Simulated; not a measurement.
## LaB6 (1 1 0) on Si0.5Ge0.5, ordered in pairs of (001) planes (1 1 0) (film strained to the substrate, faces as cut)

A periodic stack without vacuum, LaB6 (1 1 0) on Si0.5Ge0.5, ordered in pairs of (001) planes (1 1 0) (film strained to the substrate, faces as cut): substrate slab Ge8Si8, film La3B22, surface cells [[0, -1], [1, -1]] and [[1, 0], [1, 1]], film strained by -4.7 and -4.6 %, faces GeSi/GeSi and B/B as cut (like faces can put a slab off its formula).

The start was prepared with a machine-learned potential, and the result is one local minimum, with the in-plane cell held and forces under 0.04 eV/Å; the film can end far from its bulk form.

Level of theory: PBE (plane waves to 420 eV, PAW). No spin–orbit coupling; the runs are not spin-polarised; PBE gaps are too small against experiment. Its k-point mesh 8×5×1, Fermi–Dirac width 0.05 eV.

| Item | Result |
|---|---|
| interface area | 22.2 Å² |
| period | 27.47 Å |
| gaps between the outermost planes at the two interfaces | 1.72 and 1.71 Å |
| B–Si contacts across the interfaces within 1.22 times the sum of covalent radii | 4, mean 2.13 Å |
| B–Ge contacts across the interfaces within 1.22 times the sum of covalent radii | 2, mean 2.08 Å |
| hole barrier (PBE) | 0.10 eV |
| electron barrier (PBE) | 0.16 eV |

```
CELL_PARAMETERS angstrom
      3.96078    -0.00047     0.14082
      3.96017     5.60208     0.17715
     -1.98740    -1.68745    27.41069
ATOMIC_POSITIONS crystal
  Ge 0.35081 0.99496 0.10122
  Ge 0.60124 0.69364 0.03297
  Ge 0.34456 0.03406 0.24627
  Ge 0.60773 0.75115 0.17396
  Ge 0.34217 0.07387 0.39105
  Ge 0.60570 0.79094 0.31874
  Ge 0.34604 0.13120 0.53208
  Ge 0.59923 0.82987 0.46385
  Si 0.33834 0.43828 0.03131
  Si 0.61060 0.24012 0.10436
  Si 0.35642 0.50270 0.17494
  Si 0.59529 0.28330 0.24666
  Si 0.35504 0.54159 0.31827
  Si 0.59355 0.32222 0.39003
  Si 0.33947 0.58486 0.46054
  Si 0.60819 0.38605 0.53371
  La 0.98025 0.38079 0.67360
  B  0.82609 0.02139 0.63867
  B  0.54323 0.21254 0.59626
  B  0.13646 0.71533 0.63973
  B  0.33123 0.49607 0.59893
  B  0.68127 0.87817 0.67200
  B  0.27564 0.88239 0.67151
  La 0.47356 0.91083 0.78261
  B  0.31921 0.55827 0.75052
  B  0.13015 0.73815 0.70510
  B  0.62940 0.24772 0.75006
  B  0.82255 0.04422 0.70440
  B  0.17328 0.41128 0.78241
  B  0.77428 0.41029 0.78285
  La 0.96849 0.44048 0.89155
  B  0.81772 0.08352 0.86017
  B  0.62824 0.26331 0.81473
  B  0.12515 0.77738 0.86086
  B  0.31813 0.57388 0.81520
  B  0.67222 0.93921 0.89377
  B  0.26687 0.94325 0.89318
  B  0.40574 0.60933 0.96904
  B  0.12227 0.80009 0.92657
  B  0.61783 0.32584 0.96624
  B  0.81166 0.10623 0.92551
```
